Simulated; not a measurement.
Band offsets of SrSnO3 less SrTiO3 at a (001) junction, both in the cubic perovskite type (SrSnO3 held in this type, which need not be the stable form; untilted and non-polar, as the cell's symmetry holds it, where a distortion can lie lower) on the lattice of KTaO3, plain interfaces, from a 4/4 superlattice relaxed at PBE. Every level ran on that geometry; hybrids on coarser meshes.

Levels used, each named beside its values: PBE (plane waves to 420 eV, PAW); HSE06 (plane waves to 420 eV, PAW). Geometries and values that name no level are of the first. Spin–orbit coupling is left out; the runs are not spin-polarised. Its k-point mesh 6×6×1, Fermi–Dirac width 0.01 eV. HSE06 ran on meshes of its own (5×5×5, 4×4×1); its edges and gaps are taken over the mesh and over extra points off it, mostly where PBE has its edges.

```tsv
level	valence offset (eV)	conduction offset (eV)	alignment
PBE	-0.24	–	–
HSE06 edges, PBE line-up	[?]	[?]	[?]
HSE06	[?]	[?]	–
```

Q: What belongs in the gaps?

A: 
- HSE06 edges, PBE line-up, valence offset (eV): -0.41
- HSE06 edges, PBE line-up, conduction offset (eV): -0.51
- HSE06 edges, PBE line-up, alignment: type II
- HSE06, valence offset (eV): -0.35
- HSE06, conduction offset (eV): -0.45

Against the last row, PBE's valence offset differs by +0.11 eV (PBE less that row).
